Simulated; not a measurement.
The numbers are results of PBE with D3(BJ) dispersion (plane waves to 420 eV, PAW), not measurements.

Electrostatic potential energy of an electron, averaged over planes parallel to the surface, in eV from the Fermi level, for H2O on the 1x1 (111) surface of fcc Pt, one in a 2x2 cell, started at the site 'hollow Pt-Pt-Pt over Pt at depth 4.6 Å':

(z (Å), V (eV)): (5.20, 5.67); (5.49, 5.67); (5.78, 5.67); (6.07, 5.66); (6.36, 5.66); (6.64, 5.65); (6.93, 5.62); (7.22, 5.57); (7.51, 5.45); (7.80, 5.17); (8.09, 4.53); (8.38, 3.04); (8.67, -0.72); (8.96, -9.46); (9.24, -18.82); (9.53, -23.28); (9.82, -20.45); (10.11, -11.97); (10.40, -2.98); (10.69, 0.22); (10.98, -2.16); (11.27, -10.57); (11.56, -19.54); (11.84, -23.58); (12.13, -20.58); (12.42, -12.15); (12.71, -3.42); (13.00, -0.70); (13.29, -4.38); (13.58, -13.53); (13.87, -21.42); (14.16, -23.45); (14.44, -18.54); (14.73, -9.25); (15.02, -1.60); (15.31, -0.21); (15.60, -4.89); (15.89, -14.36); (16.18, -21.80); (16.47, -22.91); (16.76, -16.98); (17.04, -7.22); (17.33, 0.33); (17.62, 3.11); (17.91, 3.99); (18.20, 3.70); (18.49, 1.76); (18.78, -0.01); (19.07, 1.19); (19.36, 3.15); (19.64, 4.38); (19.93, 4.69); (20.22, 4.81); (20.51, 4.85); (20.80, 4.87); (21.09, 4.88); (21.38, 4.88); (21.67, 4.88); (21.96, 4.88); (22.24, 4.88); (22.53, 4.88); (22.82, 4.88); (23.11, 4.88)

Model: 19-atom slab, 6.9 Å thick at the start under the adsorbate (thin: gaps and levels are the slab's own), 6x6x1 mesh, Fermi-Dirac 0.1 eV, dipole correction, 8 atoms held, the rest relaxed; no symmetry held; no spin, no spin-orbit, no U. At the end it is bonded to Pt. In D3-corrected PBE it is, or lies within 0.03 eV of, the lowest of the starts that converged.

Question: The surface cell has an area of 27.30 Å². What dipole along the normal does the step between the two vacuum levels imply?

Answer: the top vacuum level lies 0.79 eV below the bottom one; p = −ε₀ A ΔV (ε₀ = 0.005526 e/(V·Å)) gives 0.12 e·Å a cell.
